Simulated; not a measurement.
B interstitial started as a split pair with C in diamond (the name describes the start): one set of geometries, relaxed with PBE, evaluated (PAW, plane waves to 420 eV, 500 eV under r2SCAN) with PBE, r2SCAN.

Set-up: 216-site cell; 2×2×2 shifted k-points; start: split with C along <100>; charged states image-corrected; not converged in cell size; relaxed from one start, so a lower configuration may exist.

```csv
quantity,PBE,r2SCAN
host gap (eV),4.13,4.34
ε(+1/0) above the VBM (eV),1.08,0.99
ε(0/−1) above the VBM (eV),3.60,3.92
neutral formation energy against alpha boron (eV),10.78,10.75
largest moment on one atom at charge 0 (μB),0.26,0.28
largest moment on one atom at charge −1 (μB),0.00,0.00
```

PBE narrows the gap by 0.21 eV against r2SCAN, the highest level run, and puts the levels shown 0.11 eV lower above the valence-band maximum on average (from the rounded values).

The program is a first-principles code.
